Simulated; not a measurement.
**A computed series for CoPtO2: pressure series**

The reference is CoPtO2 (space group R-3m, No. 166; a = 2.8539 Å, c = 17.8988 Å (hexagonal axes); non-magnetic).

Cell and atoms are relaxed at each pressure.

The values are results of DFT with PBE, PAW potentials and a 420 eV plane-wave cutoff, scalar-relativistic without spin-orbit coupling, not measurements.

| P (GPa) | V (Å³/atom) |
|---|---|
| -2.00 | 10.616 |
| -1.00 | 10.568 |
| 0.30 | 10.507 |
| 0.70 | 10.488 |
| 1.50 | 10.452 |
| 3.00 | 10.387 |
| 5.00 | 10.302 |
| 7.50 | 10.203 |
| 10.00 | 10.108 |

Task: Fit a third-order Birch–Murnaghan equation of state.

Result: Least squares on P(V) = (3B₀/2)[(V₀/V)^(7/3) − (V₀/V)^(5/3)]·[1 + (3/4)(B₀′ − 4)((V₀/V)^(2/3) − 1)] gives V₀ = 10.52 Å³/atom, B₀ = 227 GPa and B₀′ = 4.9.

Load acts through the strain it causes; cell and atoms are relaxed under it. No phonon test of stability was made. Competing high-pressure phases were not computed. Seeded moments were not kept for the base. No Hubbard U is applied and the magnetic state is the run's own (CoPtO2 not spin-polarised; CoPtO2 non-magnetic); small cells can't hold the antiferromagnetic order that many such compounds have, so gaps and moments can be off. The base started in P1 and relaxed to R-3m at this level. The final runs are not spin-polarised. An odd electron count without spin: CoPtO2.
